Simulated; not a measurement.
Structure of molten Si₄₀O₂₀ (periodic cell): The frame is taken from the liquid, at a set temperature of 3200 K (mean kinetic temperature of the stretch 3308 K), run with the CHGNet potential and a short-range wall. O atoms were pushed apart under 1.9 Å during the dynamics, to hinder bonds among them. The volume is set by the preparation, not predicted. It is a model cell: composition and starting density were chosen by hand, and all elements were melted together. Formal charges leave 120 electrons over. Levels lie close to the Fermi energy in this frame, and no moments were tried. The stretch lasted under a few ps.

```
CELL_PARAMETERS angstrom
     10.30533     0.00000     0.00000
      0.00000    10.30533     0.00000
      0.00000     0.00000    10.30533
ATOMIC_POSITIONS crystal
  Si 0.54030 0.29563 0.07934
  Si 0.41125 0.41950 0.54808
  Si 0.00613 0.02562 0.32374
  Si 0.16231 0.37785 0.70358
  Si 0.42957 0.10682 0.86544
  Si 0.11148 0.38137 0.98134
  Si 0.37813 0.97717 0.43426
  Si 0.71711 0.82924 0.67070
  Si 0.67049 0.95388 0.18205
  Si 0.47026 0.10954 0.11904
  Si 0.09158 0.76435 0.94556
  Si 0.40568 0.33829 0.74815
  Si 0.24723 0.73529 0.76817
  Si 0.58504 0.85074 0.92082
  Si 0.05459 0.79160 0.26566
  Si 0.86294 0.79189 0.33750
  Si 0.84227 0.37665 0.25856
  Si 0.21170 0.66746 0.48708
  Si 0.40905 0.23479 0.34560
  Si 0.75069 0.58010 0.32420
  Si 0.23978 0.82533 0.35398
  Si 0.78258 0.34064 0.01771
  Si 0.54988 0.84271 0.38194
  Si 0.91278 0.79374 0.61826
  Si 0.51472 0.58466 0.31919
  Si 0.22336 0.98938 0.88108
  Si 0.81315 0.48346 0.80917
  Si 0.36682 0.63779 0.01627
  Si 0.95856 0.93210 0.09439
  Si 0.09192 0.37252 0.32367
  Si 0.78925 0.32230 0.54254
  Si 0.23822 0.36111 0.12578
  Si 0.18393 0.16110 0.20914
  Si 0.01457 0.56544 0.58955
  Si 0.50420 0.99768 0.60425
  Si 0.09226 0.17241 0.92456
  Si 0.65545 0.39080 0.37481
  Si 0.77324 0.54866 0.59196
  Si 0.79514 0.12282 0.65606
  Si 0.93161 0.53525 0.04768
  O  0.53468 0.85093 0.65977
  O  0.84667 0.96663 0.68131
  O  0.81030 0.99349 0.13681
  O  0.48191 0.73345 0.90612
  O  0.02009 0.46367 0.69483
  O  0.53147 0.00138 0.87856
  O  0.02635 0.48272 0.43788
  O  0.04507 0.66313 0.05885
  O  0.14213 0.77360 0.60019
  O  0.41189 0.36304 0.08738
  O  0.27371 0.90201 0.73169
  O  0.75359 0.30650 0.84053
  O  0.64451 0.41945 0.08909
  O  0.32949 0.56558 0.53584
  O  0.53766 0.68626 0.44701
  O  0.63305 0.11025 0.60216
  O  0.23697 0.88712 0.99670
  O  0.61539 0.83497 0.08981
  O  0.72816 0.82357 0.83967
  O  0.19298 0.45805 0.24301
```

All values below come from PBE, scalar-relativistic without spin-orbit coupling (plane waves to 420 eV, PAW). Sampling: the zone centre alone; Fermi-Dirac width 0.1 eV; no spin polarisation. One k-point is coarse where levels lie close to the Fermi energy, as here: forces can move by some tenths of an eV/Å on a denser mesh.

Problem. What static pressure (without the ions' kinetic part) does the frame have on this sampling and cutoff?

Solution. 1.57 GPa

Problem. Predict the force on each atom.

Solution. 
| atom | Fx | Fy | Fz |
|---|---|---|---|
| Si1 | 5.14 | 0.38 | -0.09 |
| Si2 | 0.02 | 0.82 | -1.99 |
| Si3 | 0.79 | 0.15 | -0.37 |
| Si4 | 0.87 | -1.75 | 1.89 |
| Si5 | -4.26 | 3.76 | -0.39 |
| Si6 | -3.76 | 1.63 | -5.18 |
| Si7 | -0.74 | 2.33 | -1.39 |
| Si8 | -3.58 | -0.13 | 2.22 |
| Si9 | -4.10 | -0.81 | 1.15 |
| Si10 | -0.19 | -3.15 | 1.72 |
| Si11 | 0.05 | 2.26 | -0.37 |
| Si12 | -0.59 | -0.46 | 1.29 |
| Si13 | -0.64 | 1.61 | -1.90 |
| Si14 | 1.78 | -0.39 | 1.45 |
| Si15 | 0.49 | 0.49 | -2.07 |
| Si16 | -2.73 | -0.49 | 2.82 |
| Si17 | 1.83 | -0.43 | -0.39 |
| Si18 | -0.92 | -1.26 | 2.87 |
| Si19 | -0.28 | -1.14 | 0.17 |
| Si20 | 1.13 | 1.88 | -0.19 |
| Si21 | 2.04 | 1.28 | -1.45 |
| Si22 | -0.28 | -0.30 | -0.90 |
| Si23 | 1.01 | -0.53 | -0.41 |
| Si24 | 2.73 | -1.16 | -2.37 |
| Si25 | 0.06 | -0.51 | -0.46 |
| Si26 | 1.87 | 1.48 | -2.97 |
| Si27 | -0.29 | -1.58 | 0.42 |
| Si28 | 1.66 | 1.73 | -1.57 |
| Si29 | 0.91 | 1.27 | -0.01 |
| Si30 | -2.94 | -0.92 | 2.53 |
| Si31 | 0.13 | 0.83 | -0.58 |
| Si32 | 5.96 | -1.36 | 2.38 |
| Si33 | -0.31 | -0.61 | 0.75 |
| Si34 | -1.14 | 3.56 | -7.03 |
| Si35 | 0.87 | 1.48 | 1.16 |
| Si36 | -0.70 | -1.48 | -0.23 |
| Si37 | -2.11 | -1.86 | 0.96 |
| Si38 | -1.11 | 0.29 | -0.50 |
| Si39 | -1.11 | -0.51 | 0.26 |
| Si40 | 0.74 | -1.05 | -0.48 |
| O41 | 3.28 | -0.11 | 0.87 |
| O42 | -0.63 | 1.19 | -0.47 |
| O43 | 2.24 | 0.63 | -1.23 |
| O44 | -1.94 | -1.57 | 1.28 |
| O45 | 1.05 | -3.71 | 4.84 |
| O46 | 5.11 | -5.52 | 0.86 |
| O47 | 0.90 | -1.06 | -0.30 |
| O48 | -0.37 | -1.64 | 0.52 |
| O49 | 1.39 | -1.38 | 1.21 |
| O50 | -7.93 | 4.34 | 0.25 |
| O51 | -0.86 | 0.17 | 3.57 |
| O52 | 0.94 | 3.01 | 1.64 |
| O53 | 0.40 | -1.01 | -1.57 |
| O54 | -0.19 | -0.70 | -0.09 |
| O55 | 0.09 | 2.33 | -0.46 |
| O56 | 0.10 | -1.61 | 0.48 |
| O57 | -1.10 | -2.16 | 1.23 |
| O58 | 0.02 | 0.39 | -3.16 |
| O59 | -2.60 | 0.18 | 0.02 |
| O60 | 1.78 | 2.86 | -0.24 |
(forces in eV/Å)
